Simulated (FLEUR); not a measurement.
## A self-consistent single point of ZrCu (P1, 2 atoms in the cell) with FLEUR

Method: FLEUR with PBEsol, all-electron FLAPW (FLEUR), scalar-relativistic valence.

Input:

Input of the input generator:

```
scf ZrCu
&input film=f /
1.0000000000 0.0000000000 0.0000000000
0.0000000000 1.0000000000 0.0000000000
0.0000000000 0.0000000000 1.0000000000
6.1466365765
1.0 1.0 1.0

2
40 0.4959860000 0.4949830000 0.5138230000
29 0.0040140000 0.0050170000 -0.0138230000

&comp jspins=1 /
&exco xctyp='PBEs' /
&kpt div1=7 div2=7 div3=7 /
&end /
```

```xml
<?xml version="1.0" encoding="UTF-8" standalone="no"?>
<fleurInput fleurInputVersion="0.39">
   <comment>
      scf ZrCu                                                                                            
   </comment>
   <calculationSetup>
      <cutoffs Kmax="4.2" Gmax="12.6" GmaxXC="12.6" numbands="0"/>
      <scfLoop itmax="100" minDistance="0.00001" maxIterBroyd="99" imix="Anderson" alpha="0.05" precondParam="0.0" spinf="2.0"/>
      <coreElectrons ctail="T" frcor="F" kcrel="0" coretail_lmax="0"/>
      <xcFunctional name="PBEs" relativisticCorrections="F"/>
      <magnetism jspins="1"/>
      <soc l_soc="F" theta="0.0" phi="0.0" spav="F"/>
      <expertModes spex="0" secvar="F"/>
      <geometryOptimization l_f="T" forcealpha="1.0" forcemix="BFGS" epsdisp="0.00001" epsforce="0.00001"/>
      <ldaU l_linMix="F" mixParam="0.05" spinf="1.0"/>
   </calculationSetup>
   <cell>
      <bzIntegration valenceElectrons="23.0" mode="hist" fermiSmearingEnergy="0.00499791">
         <kPointListSelection listName="default-1"/>
         <!-- k-points included here -->
         <xi:include xmlns:xi="http://www.w3.org/2001/XInclude" href="kpts.xml"> </xi:include>
      </bzIntegration>
      <!-- symmetry operations included here -->
      <xi:include xmlns:xi="http://www.w3.org/2001/XInclude" href="sym.xml"> </xi:include>
      <bulkLattice scale="1.0">
         <bravaisMatrix>
            <row-1>    6.1466365764999997     0.0000000000000000     0.0000000000000000</row-1>
            <row-2>    0.0000000000000000     6.1466365764999997     0.0000000000000000</row-2>
            <row-3>    0.0000000000000000     0.0000000000000000     6.1466365764999997</row-3>
         </bravaisMatrix>
      </bulkLattice>
   </cell>
   <atomSpecies>
      <species name="Zirconium (Zr)" element="Zr" atomicNumber="40">
         <mtSphere radius="2.41" gridPoints="833" logIncrement="0.015"/>
         <atomicCutoffs lmax="10" lnonsphr="8"/>
         <electronConfig flipSpins="F">
            <coreConfig>(1s1/2) (2s1/2) (2p1/2) (2p3/2) (3s1/2) (3p1/2) (3p3/2) (3d3/2) (3d5/2)</coreConfig>
            <valenceConfig>(4s1/2) (4p1/2) (4p3/2) (5s1/2) (4d3/2) (4d5/2)</valenceConfig>
            <stateOccupation state="(4d3/2)" spinUp="0.4" spinDown="0.4"/>
            <stateOccupation state="(4d5/2)" spinUp="0.6" spinDown="0.6"/>
         </electronConfig>
         <energyParameters s="5" p="5" d="4" f="4"/>
         <lo type="SCLO" l="0" n="4" eDeriv="0"/>
         <lo type="SCLO" l="1" n="4" eDeriv="0"/>
      </species>
      <species name="Copper (Cu)" element="Cu" atomicNumber="29">
         <mtSphere radius="2.41" gridPoints="833" logIncrement="0.015"/>
         <atomicCutoffs lmax="10" lnonsphr="8"/>
         <electronConfig flipSpins="F">
            <coreConfig>(1s1/2) (2s1/2) (2p1/2) (2p3/2) (3s1/2) (3p1/2) (3p3/2)</coreConfig>
            <valenceConfig>(4s1/2) (3d3/2) (3d5/2)</valenceConfig>
            <stateOccupation state="(4s1/2)" spinUp="0.5" spinDown="0.5"/>
         </electronConfig>
         <energyParameters s="4" p="4" d="3" f="4"/>
         <lo type="HELO" l="2" n="4" eDeriv="0"/>
      </species>
   </atomSpecies>
   <atomGroups>
      <atomGroup species="Zirconium (Zr)">
         <relPos label="                   1">.4959860000 .4949830000 -.4861770000</relPos>
         <force calculate="T" relaxXYZ="TTT"/>
      </atomGroup>
      <atomGroup species="Copper (Cu)">
         <relPos label="                   2">.0040140000 .0050170000 -.0138230000</relPos>
         <force calculate="T" relaxXYZ="TTT"/>
      </atomGroup>
   </atomGroups>
   <output dos="F" band="F" slice="F">
      <checks vchk="F" cdinf="F"/>
      <bandDOS minEnergy="-.5*Htr" maxEnergy="0.5*Htr" sigma="0.015" storeEVData="T"/>
      <vacuumDOS vacdos="F" integ="F" star="F" nstars="0" locx1="0.0" locy1="0.0" locx2="0.0" locy2="0.0" nstm="0" tworkf="0.0"/>
      <unfoldingBand unfoldBand="F" supercellX="1" supercellY="1" supercellZ="1"/>
      <plotting iplot="0" polar="F">
         <plot TwoD="T" vec1="  1.0  0.0  0.0" vec2="  0.0  1.0  0.0" vec3="  0.0  0.0  1.0" zero="  0.0  0.0  0.0" file="plot"/>
      </plotting>
      <chargeDensitySlicing numkpt="0" minEigenval="0.0" maxEigenval="0.0" nnne="0" pallst="F"/>
      <specialOutput eonly="F"/>
      <magneticCircularDichroism mcd="F" energyLo="-10.0" energyUp="0.0"/>
   </output>
  <!-- We include the file relax.xml here to enable relaxations (see documentation) -->
  <xi:include xmlns:xi="http://www.w3.org/2001/XInclude" href="relax.xml"> <xi:fallback/> </xi:include>
</fleurInput>
```

Output, abridged:

```
      Welcome to FLEUR        (www.flapw.de)
      MaX-Release 8.1          (www.max-centre.eu)

 ========== k-point set info ==========
 Selected k-point list: default-1
 k-point list type: mesh
 7 x 7 x 7
 Number of k points: 172

 ------------Calculation Setup---------------------------
           1           2           4          43          86         172
 Number of basis functions:          317
 Iteration:     1   Distance:      55.26940528 me/bohr^3
 Iteration:     2   Distance:      18.84010188 me/bohr^3
 Iteration:     3   Distance:       8.41216382 me/bohr^3
 Iteration:     4   Distance:       8.44877102 me/bohr^3
 Iteration:     5   Distance:       2.42402484 me/bohr^3
 Iteration:     6   Distance:       3.68079887 me/bohr^3
   [... 9 lines left out ...]
 Iteration:    16   Distance:       0.00006010 me/bohr^3
 Iteration:    17   Distance:       0.00002645 me/bohr^3
 Iteration:    18   Distance:       0.00001505 me/bohr^3
 Iteration:    19   Distance:       0.00001831 me/bohr^3
 Iteration:    20   Distance:       0.00000175 me/bohr^3
 Reset of history

 Run finished successfully
 Stop message:
   Structural relaxation: new displacements generated

[file out, last iteration]
             iter=     21
          p o t e n t i a l   g e n e r a t o r
[...]
          integral of pseudo charge density inside the slab=        0.000000   0.000000
     coulomb potential in the interstitial region:
          density-coulomb potential integrals
          total density-coulomb potenti    -8235.5363590880
          density-effective potential integrals for spin  1
          total density-effective poten   -8.4698575114E+03
          charge density-energy density integrals
          total charge density-energy d   -1.7854147386E+02
 Updated energy parameters for spin:           1
  Atom    1 5s branch from -1.33 to  2.80 htr. ; e_l =  0.2247
  Atom    1 5p branch from -0.44 to  3.50 htr. ; e_l =  0.3333
  Atom    1 4d branch from -5.82 to  0.97 htr. ; e_l =  0.3507
  Atom    1 4f branch from -9.99 to  2.40 htr. ; e_l =  0.5824
  Atom    1 4s branch from-14.25 to -1.33 htr. ; e_l(l -1.4051
  Atom    1 4p branch from-11.06 to -0.44 htr. ; e_l(l -0.6028
  Atom    2 4s branch from -3.75 to  1.37 htr. ; e_l =  0.2481
  Atom    2 4p branch from -2.19 to  1.95 htr. ; e_l =  0.4022
  Atom    2 3d branch from -9.99 to  0.34 htr. ; e_l =  0.2729
  Atom    2 4f branch from -9.99 to  3.44 htr. ; e_l =  0.7316
  Atom    2-4d branch from  2.31 to  2.31 htr. ; e_l(l  2.3096
[...]
 fermi energy and band-weighting factors:
at   0.42857   0.42857   0.42857   k-weight:    0.005831
   18 eigenvalues :
   -1.402568   -0.605016   -0.604928   -0.604821    0.254880    0.259319    0.259443    0.278661
    0.278845    0.287705    0.311270    0.311543    0.504799    0.546458    0.546524    0.597585
    0.674136    0.674226
   [... 2 blocks of this kind left out ...]

[...]
FERMIE:
          first approx. to ef    (T=0)  :   0.383798 htr   (energy of the highest occ. eigenvalue)
          number of occ. states  (T=0)  :       1979
          first approx. to seigv (T=0)  :  -2.269627 htr
          sum of weights of occ. states :  11.504373
          sum of semicore charge        :   0.000000 e
FERHIS:  Fermi-Energy by histogram:
          bandgap                     :   0.000013 htr
          charge neutrality (T=0)     :   0.008746    (zero if the highest occ. eigenvalue is "entirely" occupied)
     EF_NEWTON:  Adjust Fermi-Energy by Newton-Method.
               Number of iterations needed  :   4
               The error in the weight is   : -0.33307E-15
               The error in ef is           :  0.93232E-17 htr
     -->  new fermi energy            :   0.382950 htr
          valence charge              :  23.000000 e
          actual charge blw ef-8kt    :  21.247813 e
          actual charge blw ef+8kt    :  23.000000 e
          number of occ. states       :      2136
          sum of the valence weights  :   11.500000
          entropy         :   1.107262 *kb htr/K =   0.00000 htr/K
          sum of val. single particle energies:        -2.2707158148 htr
 Direct bandgap for spin            1 :    5.3845907969858331E-003  Htr
 at k-point          116  with k-vector    0.0000000000000000       0.14285714285714285       0.14285714285714285
          valence density: spin= 1
[...]
     l-like charge
     atom     s        p        d        f        total
 -->  1    2.14873  5.90852  1.40363  0.01706    9.48085
 -->  2    0.64479  0.47222  9.21494  0.01082   10.34611
          total charge for spin  1=   23.000000
          interst. charge =       3.173042
          mt charge=              9.480852   10.346106
          total charge  =   23.000000
          z= 40.     r(1)=  0.916267E-05     dx= 0.015000     m.t.index= 833
               n    l     j    energy       weight
               1.   0.   0.5 -653.7448      2.0000
               2.   0.   0.5  -90.0579      2.0000
               2.   1.   0.5  -82.4041      2.0000
   [... 6 lines left out ...]
          atom type    1  (spin 1)
          kinetic energy=  0.364766948855E+04     sum of the eigenvalues= -0.212251108590E+04
          0.00001110  electrons lost from core.
          z= 29.     r(1)=  0.916267E-05     dx= 0.015000     m.t.index= 833
               n    l     j    energy       weight
               1.   0.   0.5 -324.4403      2.0000
               2.   0.   0.5  -38.5628      2.0000
               2.   1.   0.5  -33.7370      2.0000
               2.   1.   1.5  -32.9851      4.0000
               3.   0.   0.5   -3.7561      2.0000
               3.   1.   0.5   -2.2595      2.0000
               3.   1.   1.5   -2.1639      4.0000
          atom type    2  (spin 1)
          kinetic energy=  0.158892502578E+04     sum of the eigenvalues= -0.946107198849E+03
          0.00284268  electrons lost from core.
          total charge for spin  1=   69.000000
          interst. charge =       3.175858
          mt charge=             37.480879   28.343263
          total charge  =   69.000000
          zc=    69.000000     qfix=    1.000000
     t o t a l  e n e r g y
          sum of eigenvalues =             -3070.8890005613
          density-coulomb potential int    -8235.5363590880
          density-effective potential i    -8469.8575114156
          charge density-ex.-corr.energ     -178.5414738550
          el.-nucl. inter. diff. m.t.       4327.4860151870
          Madelung term for atom type:       -25.7382490134
          el.-nucl. inter. diff. m.t.       1990.6109907435
          Madelung term for atom type:        -9.7172979067
 ---->    total energy=                    -5250.8936953953 htr
 ---->    (input%tkb*entropy) TS=              0.0055339962 htr
 ---->    free energy=                     -5250.8992293915 htr
      extrapolation for T->0
 ---->    total electron energy=           -5250.8964623934 htr
 ***** TOTAL FORCES ON ATOMS *****
 TOTAL FORCE FOR ATOM TYPE=  1  X=  3.049   Y=  3.042   Z= -2.988
                       FX_TOT= 0.001659 FY_TOT= 0.002071 FZ_TOT=-0.005597
 TOTAL FORCE FOR ATOM TYPE=  2  X=  0.025   Y=  0.031   Z= -0.085
                       FX_TOT=-0.001667 FY_TOT=-0.002081 FZ_TOT= 0.005623
```

The run converged in 20 iterations. FLEUR gives forces in its relaxation mode, with a further iteration, so its stop message speaks of a relaxation.

The starting cell comes from a database of computed structures (which also holds hypothetical and non-ambient phases and stackings), without a prior relaxation at this level. Its atoms were displaced at random from the sites of space group no. 221. Spin polarisation is off. Values depend on the basis (sphere radii, cutoffs, local orbitals), which need not be converged. The log's line on a gap gives a spacing of levels on this mesh, which the program prints for metals too.

Cost on one core of a shared machine: roughly 20 min.
